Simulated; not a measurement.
Consider GaAs in the zinc blende structure (space group F-43m, No. 216; a = 5.667 Å).

The other end (x = 1) is GaP in the zinc blende structure (space group F-43m, No. 216): 20.25 Å³/atom, gap 1.85 eV.

Calculations: r2SCAN, PAW, 500 eV (without spin-orbit coupling).

Base values:

```
Property                            Result
---------------------  -------------------
Gap character                  direct at Γ
Valence-band top at Γ  0.00, 0.00, 0.00 eV
Band gap                           0.96 eV
```

Modification: P replaces 75.0 % of the As, ordered in a cell of 8 atoms (starting symmetry P-4m2) and fully relaxed.

Tabulated Pauling electronegativity and covalent radius: As 2.18, 1.19 Å; P 2.19, 1.07 Å.

Starting cell:

```xyz
8
Lattice="0.0000 -2.7534 -2.7534 0.0000 -2.7534 2.7534 -11.0136 0.0000 0.0000" Properties=species:S:1:pos:R:3 pbc="T T T"
P     -6.8835    -4.1301     1.3767
P     -4.1301    -1.3767     1.3767
As    -1.3767    -4.1301     1.3767
P     -9.6369    -1.3767     1.3767
Ga     0.0000     0.0000     0.0000
Ga    -8.2602    -2.7534     0.0000
Ga    -5.5068    -2.7534     2.7534
Ga    -2.7534    -2.7534     0.0000
```

What does the calculation give for the mean first-shell distances after the change?

The mean first-shell distances comes out as As–Ga 2.426 Å (end compound 2.454 Å), P–Ga 2.370 Å (end compound 2.361 Å).

What does the calculation give for the gap character after the change?

The gap character (in this cell's own zone, which can be folded) becomes indirect, Γ → M (base: direct at Γ).

How does this affect the deviation of the volume from the linear?

The deviation of the volume from the linear (Vegard-type) interpolation amounts to -0.1 %.

Predict the new valence-band top at Γ.

The valence-band top at Γ (three highest levels, from the VBM) changes from 0.00, 0.00, 0.00 eV to 0.00, 0.00, -0.04 eV.

Estimate the effect on the band gap.

The band gap grows by 0.74 eV, from 0.96 eV to 1.70 eV.

Each cell is one ordered arrangement of few atoms, which overstates ordering effects compared with a random alloy. Stability against distortions was not tested. Labels are those of the standard path for the cell's own space group.
